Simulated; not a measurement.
In a free triangular strip chain of Nb atoms, spin-degenerate bands cross the Fermi level 4 times between Γ and the zone edge.

All values below come from PBE (plane waves to 420 eV, PAW). Mesh 1×1×120. Collinear spin, started with parallel moments, which vanish. Isolated but for its images some 11 Å away. A hypothetical model. It keeps the symmetry and period of its start, so it need not be a minimum against all distortions. Pairing along the axis, which can open a gap, is among the distortions not tried. Values not marked SOC lack spin–orbit coupling.

**Question.** What are the conductance and the two-terminal resistance of a perfect, endless piece?

**Answer.** Each crossing on the half of the zone with k > 0 has a partner at −k, so it gives one mode in each direction. Counting spin there are 8 modes, each carrying e²/h = 38.74 μS. G = 8 × 38.74 = 309.9 μS and R = 1/G = 3.23 kΩ, whatever the length. Scattering by phonons, roughness and contacts can only raise R.
